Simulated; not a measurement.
Gap of an H-capped Si nanowire along [110], 30 atoms a period besides the caps at several levels, all on one geometry.

Levels: PBE (plane waves to 420 eV, PAW); r2SCAN (plane waves to 500 eV, PAW); HSE06 run with an electronic-structure code. Unmarked values and the geometry are of the first. Mesh 1×1×8. No spin polarisation. Periodic along z alone, with about 11 Å of vacuum beside it. An idealised model, cut from the bulk lattice. Only distortions within the start's symmetry and period were free. HSE06 ran on a 1×1×5 mesh and at PBE's edge points.

```json
[
 {"level": "PBE", "gap (eV)": "1.23"},
 {"level": "r2SCAN", "gap (eV)": "1.44"},
 {"level": "HSE06", "gap (eV)": "___"}
]
```

Q: What belongs in the gaps?

A: 
- HSE06, gap (eV): 1.86
